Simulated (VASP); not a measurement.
# GaSb: energy against strain

GaSb (zinc blende, F-43m, 27.682 Å³/atom and stress up to 0.12 GPa in the relaxed cell, cube axes along x, y and z) under a strain ε along a cube axis (axis z), the other axes held. LDA in VASP (plane waves, PAW), 480 eV, 10×10×10 Γ-centred mesh, Gaussian smearing 0.05 eV; ions are relaxed, or left where forces stay under 0.02 eV/Å, within the symmetry of each cell.

Here s stands for strain and y for E less E0.

| strain (%) | E less E0 (meV/atom) |
|---|---|
| -3.00 | ? |
| -1.50 | 2.13 |
| -1.00 | 1.03 |
| -0.50 | 0.32 |
| 0.00 | 0.00 |
| 0.50 | 0.05 |
| 1.00 | 0.48 |
| 1.50 | 1.25 |

Problem. Fit y against s with a parabola, and predict the withheld value at s = -3.00.

Solution. Least squares gives y = 0.000 - 0.2864·s + 0.7519·s². Residuals (row less fit): 0.009, -0.008, -0.011, 0.000, 0.005, 0.014, -0.012; standard error 0.013 (degrees of freedom: 4). Twice the quadratic coefficient over the volume, 2 × 0.7519 meV × 10⁴ × 0.1602 / 27.682 Å³, is the elastic constant C11 = 87.0 ± 0.6 GPa (± standard error of the fit, which holds the terms cut off). At the withheld row, y = 0.000 - 0.2864 × (-3.0) + 0.7519 × (-3.0)² = 7.626 meV/atom. The calculation gives 7.83 meV/atom, 0.204 meV/atom above the prediction (2.6 % of the range of y in the table). The row lies outside the fitted rows, so this is an extrapolation. From the scatter of the fitted rows alone, a prediction at this place has a standard error of 0.049 meV/atom, so the miss is 4.2 times that.

A polynomial of degree 3 through the 12 other runs of the series gives 7.83 there, so most of the miss is curvature that the fit leaves out. This level leaves no gap over 0.05 eV at strain 1.00, 1.50 %. Spin-orbit coupling is left out, which can shift these values for the heavy elements here. Rows are the converged runs of the series near zero and its far end; series whose fitted rows scatter by over a few per cent of the range, as at a crossing or softening among them, aren't shown in this form, nor equations of state whose B0' disagrees with the runs' pressures. Most that stay on the fit to the last digits aren't either.
